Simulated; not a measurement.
We consider CsCl-type RbAu, described by r²SCAN (plane waves, PAW).

Run with plane-wave cutoff 560 eV, 8×8×8 k mesh, Fermi–Dirac smearing 0.01 eV, scalar-relativistic PAW data made under PBE.

Computed at the level's own relaxed cell.

**Question.** Give the computed band gap, direct gap at Γ, lattice parameter a and bulk modulus B0.

**Answer.** 
band gap: 0.54 eV (on the SCF k mesh)
direct gap at Γ: 7.71 eV
lattice parameter a: 4.097 Å
bulk modulus B0: 16.0 GPa

Note: the bulk modulus is −V dP/dV from two relaxed cells at ±2 % in volume.

Spin–orbit coupling is not included; with these elements it can move the gap by several tenths of an eV or more.

Static lattice: no zero-point or thermal effects.

Cost on a shared machine: roughly 40 core-seconds.
